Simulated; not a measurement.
Starting geometry of a relaxation of a model of amorphous Hf28O56 on silicon (110), as a machine-learned potential (CHGNet) left it. It is a model cell: composition and starting density were chosen by hand.

```xyz
132
Lattice="10.9400 0.0000 0.0000 0.0000 7.7358 0.0000 0.0000 0.0000 25.5298" Properties=species:S:1:pos:R:3 pbc="T T T"
Si     4.2571     7.4349     0.2852
Si     0.1457     1.7222     0.2398
Si     4.2064     3.6229     0.2682
Si     0.2415     5.8051     0.1457
Si     9.6606     7.5787     0.4279
Si     5.5086     1.6534     0.0681
Si     9.8529     3.7527     0.3926
Si     5.6015     5.5152     0.4060
Si     2.8279     7.6346     2.1710
Si     1.4763     1.8270     2.1665
Si     2.7905     3.7754     2.1618
Si     1.4646     5.7308     2.1606
Si     8.2864     7.6649     2.2747
Si     6.9418     1.8491     2.0461
Si     8.3692     3.7767     2.2115
Si     7.0119     5.6820     2.2407
Si     4.2011     7.7221     4.0808
Si     0.1096     1.9191     4.1219
Si     4.1759     3.8424     4.0933
Si     0.1174     5.7927     4.1337
Si     9.6933     7.7245     4.1569
Si     5.5699     1.9225     4.0135
Si     9.6976     3.8588     4.1474
Si     5.5564     5.7742     4.0950
Si     2.8073     0.0597     6.0134
Si     1.4344     1.9780     6.0813
Si     2.8036     3.8928     6.0550
Si     1.4745     5.8495     6.0809
Si     8.3193     0.0253     6.0640
Si     6.9610     1.9682     5.9476
Si     8.3193     3.9159     6.0592
Si     6.9217     5.8384     6.0198
Si     4.1209     0.1537     7.9526
Si     0.0591     2.0536     8.0364
Si     4.1831     3.8933     7.9749
Si     0.1914     5.9228     8.0628
Si     9.6868     0.0721     8.0173
Si     5.5670     2.0131     7.8359
Si     9.6938     4.0036     8.0102
Si     5.3835     5.8966     7.8226
Si     2.8014     0.5348     9.8833
Si     1.1921     2.1917    10.1035
Si     3.3326     3.6176    10.1619
Si     1.6560     6.2907    10.0782
Si     8.1342     0.0193     9.7721
Si     7.0147     2.0558     9.6358
Si     8.1597     4.0927     9.7637
Si     6.6343     5.9014     9.7311
Hf     4.0842     5.7533    20.5292
Hf     9.3396     3.3143    22.8137
Hf     1.6321     7.3244    23.9566
Hf     4.8573     5.7340    11.8630
Hf     5.7119     3.9206    18.2570
Hf     2.1703     0.0326    13.8404
Hf     0.0205     1.2143    20.7071
Hf     0.3480     5.1340    20.9125
Hf     9.8055     7.1279    18.1793
Hf     4.6311     1.8196    15.5106
Hf     7.5254     1.6063    18.5353
Hf     2.3653     3.1100    22.6654
Hf     2.1530     7.6629    17.8104
Hf     9.6519     1.4852    12.6034
Hf     9.9611     3.8847    18.2648
Hf     9.9175     6.0186    14.6682
Hf     4.0417     5.9123    15.6786
Hf     7.6385     3.6803    13.7598
Hf    10.4106     1.6724    15.7799
Hf     9.1786     7.1825    22.8732
Hf     5.6053     7.1067    23.1784
Hf     2.3094     3.7486    17.6800
Hf     5.6107     3.5404    23.2078
Hf     7.6486     5.1572    20.7084
Hf     3.9288     1.4290    20.2402
Hf     5.4256     1.7845    12.2983
Hf     8.4140     5.9523    11.7041
Hf     7.1794     6.7025    16.1080
O      7.6155     2.0443    12.4752
O      1.8721     1.4499    23.5346
O      3.6761     6.0409    13.7543
O      5.7515     1.9664    19.5156
O      7.7466     3.7027    18.9544
O      9.8763     5.4524    16.9408
O      9.3751     4.7738    13.0844
O      5.2169     5.2640    22.0947
O      0.3222     7.0625    22.0736
O     10.2950     3.1413    20.2436
O      5.8828     2.7113    14.2452
O      9.6243     1.3576    22.2815
O      2.8855     5.2214    10.7159
O      9.3087     7.2875    13.0605
O      7.6551     7.3563    17.9341
O      9.1784     0.8119    19.5822
O      3.6775     3.6021    16.0762
O      2.8509     1.8050    18.2442
O      6.1258     2.2854    17.0093
O      3.0144     0.2049    15.8469
O      0.3214     0.2237    16.9553
O      4.2486     2.7708    21.7756
O      5.9926     5.5129    19.6031
O      8.7710     3.6830    24.5657
O      3.7354     1.4218    13.6806
O      5.4302     7.6001    12.1104
O      0.8948     6.3082    14.5048
O      7.9357     5.1081    15.2303
O      3.8632     4.1423    19.0602
O      0.5734     1.2585    14.0838
O      2.5946     5.7578    17.0766
O      2.3464     5.0529    21.3341
O      3.6521     3.7908    24.1074
O      0.5407     3.0924    16.8387
O      9.3860     5.2511    22.0278
O      5.9218     1.4614    23.7306
O      0.6272     7.4283    19.3769
O      7.4068     3.5650    21.9373
O      0.9141     4.6097    18.9556
O      5.5091     7.5675    15.5093
O      3.4963     7.2641    19.2725
O      9.1936     2.4759    14.4211
O      3.6625     7.0490    24.1141
O      9.0273     7.6418    15.6755
O      7.4091     6.9045    21.8671
O      0.0117     2.1089    11.3522
O      0.4153     3.7722    22.5086
O      5.7034     5.3243    16.7876
O      1.9446     1.8770    20.8642
O      4.4676     3.4511    11.4598
O      6.2322     5.3802    24.2997
O      9.0742     2.2546    17.2992
O      4.5383     7.6604    21.4809
O      8.5372     7.5055    24.6209
O      9.4242     5.6125    19.5571
O      6.6686     5.1539    12.7159
```

Level of theory: PBE, scalar-relativistic without spin-orbit coupling (plane waves to 420 eV, PAW). Sampling: a 1×2×1 Γ-centred mesh; Fermi-Dirac width 0.05 eV; no spin polarisation. The cell may change along c alone.

Cut-offs for bonds: Si-Si 2.60 Å, Si-Hf 2.89 Å, Si-O 2.12 Å, Hf-Hf 3.34 Å, Hf-O 2.68 Å, O-O 1.58 Å. Two cations that share two anions don't count as bonded, nor two that share one unless they lie closer than Si-Si 2.38 Å, Si-Hf 2.81 Å, Hf-Hf 3.25 Å.

What does the relaxation do?

The energy falls by 26 meV/atom in 17 steps, and the largest force component goes from 1.61 to 0.022 eV/Å. Self-consistency was reached. The volume changes by -0.5 %, to 2149.2 Å³ (the energy change holds a step of up to some meV/atom where a fresh plane-wave basis is taken at the new cell). Stress components of up to 2.0 GPa stay. Mean coordination at one set of cut-offs (metal atoms count anions alone where O, N, F or Cl are present; crystal and film together): Si 3.94 to 3.90, Hf 5.64 to 5.71, O 3.00 to 3.04. A later run seeded with moments kept them and lay lower, so this end isn't the lowest state found.

How do the atoms move (Å, apart from the cell's own change and a common shift)?


```json
[
 {"atom": "Hf54", "dx": "-0.21", "dy": "-0.18", "dz": "-0.60"},
 {"atom": "O102", "dx": "0.60", "dy": "-0.20", "dz": "0.18"},
 {"atom": "Hf75", "dx": "-0.49", "dy": "0.17", "dz": "0.25"},
 {"atom": "Si41", "dx": "0.50", "dy": "-0.08", "dz": "0.26"},
 {"atom": "Si44", "dx": "0.02", "dy": "0.22", "dz": "0.43"},
 {"atom": "O122", "dx": "0.26", "dy": "-0.31", "dz": "-0.04"},
 {"atom": "O132", "dx": "-0.25", "dy": "-0.23", "dz": "0.07"},
 {"atom": "Si36", "dx": "0.13", "dy": "-0.01", "dz": "0.27"},
 {"atom": "O103", "dx": "-0.01", "dy": "-0.12", "dz": "-0.27"},
 {"atom": "Si2", "dx": "0.02", "dy": "-0.28", "dz": "0.04"},
 {"atom": "Si42", "dx": "0.24", "dy": "-0.15", "dz": "0.00"},
 {"atom": "O101", "dx": "-0.14", "dy": "-0.18", "dz": "-0.15"},
 {"atom": "Hf62", "dx": "-0.10", "dy": "-0.07", "dz": "-0.22"},
 {"atom": "O87", "dx": "-0.11", "dy": "-0.13", "dz": "-0.18"},
 {"atom": "Hf74", "dx": "0.01", "dy": "-0.19", "dz": "-0.15"},
 {"atom": "O83", "dx": "-0.23", "dy": "0.06", "dz": "0.02"},
 {"atom": "Si46", "dx": "-0.18", "dy": "0.01", "dz": "0.15"},
 {"atom": "Hf51", "dx": "-0.09", "dy": "0.22", "dz": "-0.04"},
 {"atom": "Hf58", "dx": "-0.15", "dy": "-0.03", "dz": "-0.17"},
 {"atom": "Si45", "dx": "0.12", "dy": "0.15", "dz": "0.12"},
 {"atom": "O100", "dx": "0.16", "dy": "-0.13", "dz": "-0.08"},
 {"atom": "Si7", "dx": "0.12", "dy": "-0.16", "dz": "-0.08"},
 {"atom": "O116", "dx": "0.02", "dy": "0.03", "dz": "-0.21"},
 {"atom": "O112", "dx": "0.02", "dy": "0.13", "dz": "0.17"},
 {"atom": "Hf50", "dx": "0.04", "dy": "0.08", "dz": "-0.19"},
 {"atom": "O106", "dx": "-0.06", "dy": "-0.16", "dz": "-0.12"},
 {"atom": "Hf65", "dx": "-0.08", "dy": "0.16", "dz": "-0.10"},
 {"atom": "O79", "dx": "-0.07", "dy": "0.08", "dz": "-0.18"},
 {"atom": "O78", "dx": "0.06", "dy": "0.18", "dz": "-0.07"},
 {"atom": "Si5", "dx": "-0.07", "dy": "-0.15", "dz": "0.11"},
 {"atom": "O96", "dx": "0.14", "dy": "0.02", "dz": "0.14"},
 {"atom": "Hf60", "dx": "0.02", "dy": "0.17", "dz": "-0.08"},
 {"atom": "O90", "dx": "-0.14", "dy": "0.06", "dz": "0.11"},
 {"atom": "O114", "dx": "-0.02", "dy": "0.19", "dz": "0.00"},
 {"atom": "O119", "dx": "-0.07", "dy": "0.13", "dz": "0.11"},
 {"atom": "O84", "dx": "-0.11", "dy": "0.13", "dz": "0.07"},
 {"atom": "Si39", "dx": "0.08", "dy": "0.00", "dz": "0.16"},
 {"atom": "O85", "dx": "0.05", "dy": "0.17", "dz": "0.01"},
 {"atom": "Si47", "dx": "0.04", "dy": "-0.04", "dz": "0.17"},
 {"atom": "O124", "dx": "-0.12", "dy": "0.12", "dz": "-0.05"},
 {"atom": "O86", "dx": "-0.10", "dy": "0.11", "dz": "0.09"},
 {"atom": "Hf57", "dx": "-0.05", "dy": "0.08", "dz": "-0.15"},
 {"atom": "O123", "dx": "0.02", "dy": "0.17", "dz": "0.02"},
 {"atom": "Hf72", "dx": "0.03", "dy": "0.15", "dz": "-0.07"},
 {"atom": "O111", "dx": "0.03", "dy": "0.16", "dz": "-0.05"},
 {"atom": "Si48", "dx": "0.13", "dy": "0.01", "dz": "-0.11"},
 {"atom": "O125", "dx": "-0.03", "dy": "0.15", "dz": "-0.05"},
 {"atom": "Hf56", "dx": "0.00", "dy": "0.13", "dz": "-0.09"},
 {"atom": "Hf66", "dx": "-0.07", "dy": "-0.10", "dz": "0.10"},
 {"atom": "O118", "dx": "0.05", "dy": "-0.01", "dz": "-0.15"},
 {"atom": "Si43", "dx": "-0.13", "dy": "0.01", "dz": "0.08"},
 {"atom": "Si13", "dx": "-0.07", "dy": "-0.09", "dz": "0.10"},
 {"atom": "Si17", "dx": "0.10", "dy": "-0.09", "dz": "0.07"},
 {"atom": "Si31", "dx": "0.12", "dy": "-0.04", "dz": "0.09"},
 {"atom": "Si10", "dx": "-0.03", "dy": "-0.11", "dz": "0.09"},
 {"atom": "O110", "dx": "-0.03", "dy": "0.05", "dz": "-0.14"},
 {"atom": "O130", "dx": "-0.05", "dy": "-0.08", "dz": "0.11"},
 {"atom": "Si15", "dx": "0.09", "dy": "-0.11", "dz": "-0.04"},
 {"atom": "O121", "dx": "-0.04", "dy": "0.07", "dz": "0.12"},
 {"atom": "Si29", "dx": "0.06", "dy": "-0.09", "dz": "0.10"},
 {"atom": "Si24", "dx": "0.04", "dy": "-0.13", "dz": "0.03"},
 {"atom": "Si37", "dx": "0.09", "dy": "-0.04", "dz": "0.10"},
 {"atom": "Si30", "dx": "0.13", "dy": "-0.05", "dz": "0.00"},
 {"atom": "O81", "dx": "-0.02", "dy": "0.09", "dz": "-0.11"},
 {"atom": "Hf68", "dx": "0.07", "dy": "0.07", "dz": "0.09"},
 {"atom": "Hf53", "dx": "-0.05", "dy": "0.06", "dz": "-0.10"},
 {"atom": "Si35", "dx": "0.01", "dy": "-0.13", "dz": "0.03"},
 {"atom": "O77", "dx": "-0.02", "dy": "0.08", "dz": "-0.10"},
 {"atom": "Si28", "dx": "0.01", "dy": "-0.05", "dz": "0.12"},
 {"atom": "Hf67", "dx": "0.04", "dy": "0.00", "dz": "-0.12"},
 {"atom": "O129", "dx": "-0.04", "dy": "0.11", "dz": "0.04"},
 {"atom": "Si9", "dx": "0.03", "dy": "-0.07", "dz": "0.10"},
 {"atom": "Si11", "dx": "-0.02", "dy": "-0.11", "dz": "0.06"},
 {"atom": "Si21", "dx": "0.00", "dy": "-0.11", "dz": "0.06"},
 {"atom": "Si16", "dx": "0.02", "dy": "-0.12", "dz": "0.01"},
 {"atom": "O98", "dx": "0.04", "dy": "0.12", "dz": "0.00"},
 {"atom": "Si38", "dx": "0.09", "dy": "-0.07", "dz": "-0.05"},
 {"atom": "O80", "dx": "-0.03", "dy": "0.11", "dz": "-0.05"},
 {"atom": "Hf71", "dx": "0.00", "dy": "0.12", "dz": "-0.01"},
 {"atom": "Hf73", "dx": "-0.03", "dy": "0.11", "dz": "-0.04"},
 {"atom": "O131", "dx": "-0.02", "dy": "0.08", "dz": "-0.09"},
 {"atom": "O108", "dx": "-0.01", "dy": "0.12", "dz": "-0.02"},
 {"atom": "Si18", "dx": "-0.02", "dy": "-0.09", "dz": "0.07"},
 {"atom": "Si19", "dx": "0.02", "dy": "-0.10", "dz": "0.06"},
 {"atom": "Si4", "dx": "-0.04", "dy": "-0.11", "dz": "0.02"},
 {"atom": "Si20", "dx": "0.03", "dy": "-0.09", "dz": "0.07"},
 {"atom": "Si32", "dx": "0.05", "dy": "-0.09", "dz": "0.03"},
 {"atom": "Si34", "dx": "0.09", "dy": "-0.04", "dz": "0.05"},
 {"atom": "O120", "dx": "0.02", "dy": "-0.01", "dz": "0.10"},
 {"atom": "Si33", "dx": "0.09", "dy": "-0.05", "dz": "-0.01"},
 {"atom": "Hf70", "dx": "-0.04", "dy": "0.02", "dz": "-0.09"},
 {"atom": "O91", "dx": "-0.09", "dy": "0.04", "dz": "0.02"},
 {"atom": "O127", "dx": "-0.05", "dy": "0.07", "dz": "0.05"},
 {"atom": "O117", "dx": "0.00", "dy": "0.09", "dz": "0.02"},
 {"atom": "Hf49", "dx": "-0.01", "dy": "0.07", "dz": "-0.06"},
 {"atom": "O104", "dx": "-0.08", "dy": "0.02", "dz": "0.05"},
 {"atom": "Si22", "dx": "0.06", "dy": "-0.06", "dz": "0.03"},
 {"atom": "Hf69", "dx": "-0.02", "dy": "0.09", "dz": "0.00"},
 {"atom": "Si23", "dx": "0.03", "dy": "-0.08", "dz": "0.02"},
 {"atom": "Hf76", "dx": "-0.06", "dy": "0.06", "dz": "-0.02"},
 {"atom": "O95", "dx": "0.01", "dy": "0.04", "dz": "-0.08"},
 {"atom": "Si12", "dx": "0.01", "dy": "-0.07", "dz": "0.05"},
 {"atom": "O82", "dx": "0.06", "dy": "0.00", "dz": "-0.06"},
 {"atom": "O92", "dx": "0.03", "dy": "0.07", "dz": "-0.05"},
 {"atom": "O109", "dx": "-0.01", "dy": "0.05", "dz": "0.07"},
 {"atom": "Si40", "dx": "0.00", "dy": "-0.08", "dz": "-0.02"},
 {"atom": "Hf63", "dx": "-0.04", "dy": "0.03", "dz": "-0.07"},
 {"atom": "Hf59", "dx": "-0.04", "dy": "0.06", "dz": "-0.05"},
 {"atom": "O105", "dx": "-0.03", "dy": "0.07", "dz": "-0.03"},
 {"atom": "O97", "dx": "0.04", "dy": "0.07", "dz": "-0.03"},
 {"atom": "O126", "dx": "-0.05", "dy": "0.05", "dz": "-0.01"},
 {"atom": "Si25", "dx": "0.02", "dy": "-0.06", "dz": "0.03"},
 {"atom": "Si26", "dx": "0.02", "dy": "-0.07", "dz": "0.02"},
 {"atom": "Si27", "dx": "-0.01", "dy": "-0.06", "dz": "0.04"},
 {"atom": "O93", "dx": "-0.03", "dy": "-0.02", "dz": "-0.07"},
 {"atom": "Hf52", "dx": "-0.06", "dy": "-0.01", "dz": "-0.04"},
 {"atom": "O94", "dx": "-0.05", "dy": "0.05", "dz": "-0.01"},
 {"atom": "O115", "dx": "-0.03", "dy": "-0.05", "dz": "-0.03"},
 {"atom": "O113", "dx": "-0.03", "dy": "-0.06", "dz": "0.00"},
 {"atom": "O88", "dx": "-0.04", "dy": "0.04", "dz": "-0.01"},
 {"atom": "O107", "dx": "-0.04", "dy": "0.02", "dz": "-0.04"},
 {"atom": "O128", "dx": "0.01", "dy": "-0.02", "dz": "-0.05"},
 {"atom": "Si8", "dx": "-0.03", "dy": "-0.02", "dz": "0.04"},
 {"atom": "Hf64", "dx": "-0.01", "dy": "-0.02", "dz": "-0.05"},
 {"atom": "Si1", "dx": "-0.02", "dy": "-0.02", "dz": "0.05"},
 {"atom": "O89", "dx": "0.03", "dy": "0.03", "dz": "0.03"},
 {"atom": "Si3", "dx": "-0.01", "dy": "0.00", "dz": "0.04"},
 {"atom": "Hf55", "dx": "0.00", "dy": "0.01", "dz": "-0.04"},
 {"atom": "Si14", "dx": "0.02", "dy": "-0.04", "dz": "0.00"},
 {"atom": "Si6", "dx": "-0.01", "dy": "0.00", "dz": "0.04"},
 {"atom": "O99", "dx": "-0.03", "dy": "0.02", "dz": "0.00"},
 {"atom": "Hf61", "dx": "0.00", "dy": "0.01", "dz": "-0.02"}
]
```
